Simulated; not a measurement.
F on the 1x1 (111) surface of fcc Al, one in a 2x2 cell, energies for each (28.3 Å²). Energies are against ½ F2(g), without zero-point or thermal terms; each row is named by its start.

Method: PBE (plane waves to 420 eV, PAW).

**Question.** Which site binds most strongly?
A. hollow Al-Al-Al over Al at depth 4.6 Å
B. top Al
C. hollow Al-Al-Al over Al at depth 2.3 Å
D. bridge Al-Al (span 2.9 Å)

**Answer.** B, top Al. Adsorption energies: top Al -4.01 eV; bridge Al-Al (span 2.9 Å) -3.85 eV; hollow Al-Al-Al over Al at depth 4.6 Å -3.70 eV; hollow Al-Al-Al over Al at depth 2.3 Å -3.55 eV.
